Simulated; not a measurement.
Take SrTiO3 in the cubic perovskite structure (space group Pm-3m, No. 221; a = 3.9070 Å) as the base.

Structures relaxed with r2SCAN, scalar-relativistic without spin-orbit coupling.

Base:

Simulated powder pattern, Mo Kα, λ = 0.71073 Å (kinematic, ideal powder, no thermal factors, no anomalous dispersion; the 8 strongest lines at most, above 2 %, up to 2θ = 40°):

| 2θ (°) | I/Imax (%) | hkl |
|---|---|---|
| 14.78 | 100 | (110) |
| 18.13 | 22 | (111) |
| 20.96 | 45 | (200) |
| 25.75 | 43 | (211) |
| 29.82 | 28 | (220) |
| 33.43 | 19 | (310) |
| 36.73 | 8.9 | (222) |
| 39.79 | 22 | (321) |

It is then changed as follows: Ba replaces 50.0 % of the Sr, ordered in a cell of 10 atoms (starting symmetry Fm-3m) and fully relaxed.

Starting cell:

```xyz
10
Lattice="-3.9510 -3.9510 0.0000 -3.9510 0.0000 -3.9510 0.0000 -3.9510 -3.9510" Properties=species:S:1:pos:R:3 pbc="T T T"
Sr     0.0000     0.0000     0.0000
Ba    -3.9510    -3.9510    -3.9510
Ti    -5.9265    -5.9265    -5.9265
Ti    -1.9755    -1.9755    -1.9755
O      0.0000    -1.9755    -1.9755
O     -3.9510    -5.9265    -5.9265
O     -1.9755    -5.9265    -3.9510
O     -1.9755    -1.9755    -3.9510
O     -1.9755    -3.9510    -5.9265
O     -1.9755    -3.9510    -1.9755
```

**Question.** Predict the new powder pattern.

**Answer.** 
Simulated powder pattern, Mo Kα, λ = 0.71073 Å (kinematic, ideal powder, no thermal factors, no anomalous dispersion; the 8 strongest lines at most, above 2 %, up to 2θ = 40°):

```
2θ (°)  d (Å)  I/Imax (%)    hkl
------  -----  ----------  -----
10.32   3.952          11  (200)
14.61   2.795         100  (220)
17.92   2.282          24  (222)
20.72   1.976          40  (400)
25.45   1.614          44  (422)
29.46   1.397          26  (440)
33.04   1.250          20  (620)
39.32   1.056          22  (642)
```

The indices refer to each structure's own conventional cell; one index is shown for lines that coincide. The space group is now Fm-3m (No. 225).

These are small ordered cells, not random alloys; other orderings at the same x differ. No phonon test of stability was made. All final runs are without spin polarisation. Many cubic perovskites are stable only at high temperature; tilts and polar distortions were not tested.
